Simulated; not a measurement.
Effect of biaxial strain −2.40 %, plane normal [110], relaxed out of plane on PbS

Start from PbS in the rock salt structure (space group Fm-3m, No. 225; a = 5.903 Å). Axes: x, y, z lie along the cube axes.

One thing is altered: biaxial strain −2.40 %, plane normal [110], relaxed out of plane (Cartesian); in-plane vectors clamped, the third vector and the atoms free.

All numbers come from PBEsol, PAW, 420 eV (scalar-relativistic without spin-orbit coupling), earlier PAW set. Γ-centred 10×10×10 mesh, Fermi–Dirac width 0.05 eV.

```csv
quantity,base,changed,shift
volume per atom,25.71 Å³,24.96 Å³,-0.75 Å³
space group,Fm-3m (No. 225),Immm (No. 71),–
shortest interatomic distance,5.577 bohr,5.444 bohr,-0.1339 bohr
energy relative to the base (free energy F),0 meV/atom,+11 meV/atom,+11 meV/atom
"pressure (mean of the normal stresses, compression positive)",0.0 GPa,1.9 GPa,+1.9 GPa
band gap,0.20 eV,zero,–
out-of-plane strain (rough),–,+1.92 %,–
mean in-plane stress (compression positive) (rough),–,+2.9 GPa,–
```

Final structure (turned so that z lies along the plane normal):

```xyz
2
Lattice="4.0738 0.0000 0.0000 0.0000 5.7612 0.0000 2.0369 2.8806 2.1271" Properties=species:S:1:pos:R:3 pbc="T T T"
S      0.0000     0.0000     0.0000
Pb     0.0000     2.8806     0.0000
```

A case with no gap was solved on a k-mesh chosen for an insulator, which is coarse for it. Without a gap, meshes like the base's 10×10×10 leave anisotropic stresses uncertain by several tenths of a GPa, and small strain energies with them. Spin-orbit coupling, missing from the scalar runs, can matter with Pb. No phonon test of stability was made. All final runs are without spin polarisation. A zero or small gap of PbS can be the functional's error rather than a property of the material.
